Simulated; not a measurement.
Zr on the 1x1 (0001) surface of hexagonal WC (cut with top plane W), one in a 2x2 cell, energies for each (29.6 Å²). Energies are against an atom of hcp Zr, without zero-point or thermal terms; each row is named by its start. No converged result for: 2 more starts.

Host crystal: hexagonal WC, a metal or without a clear band gap (PBE).

Method: PBE (plane waves to 420 eV, PAW).

Model: 29-atom slab, 8.4 Å thick at the start under the adsorbate (thin: gaps and levels are the slab's own), 6x6x1 mesh, Fermi-Dirac 0.1 eV, dipole correction, 12 atoms held, the rest relaxed; each run with such symmetry as its start has; spin-polarised, no spin-orbit, no U, no dispersion correction.

A negative adsorption energy means that the adsorbate is more stable on the surface than in its reference. Starts that drift may end in the same place. Heights count from the host atoms within 0.3 Å of the top one.

```tsv
starting site	E_ads (eV)	height (Å)	nearest host atom (Å)	bonded to	Δ work function (eV)	lateral drift (Å)	moment (μB)
hollow W-W-W	0.79	2.12	W 2.74	3 W	…	0.0	0.6
bridge W-W (span 2.9 Å)	…	…	W 2.74	3 W	-2.36	0.8	1.1
```

Problem. What belongs in the gaps?

Solution. 
- hollow W-W-W, Δ work function (eV): -2.39
- bridge W-W (span 2.9 Å), E_ads (eV): 0.82
- bridge W-W (span 2.9 Å), height (Å): 2.14
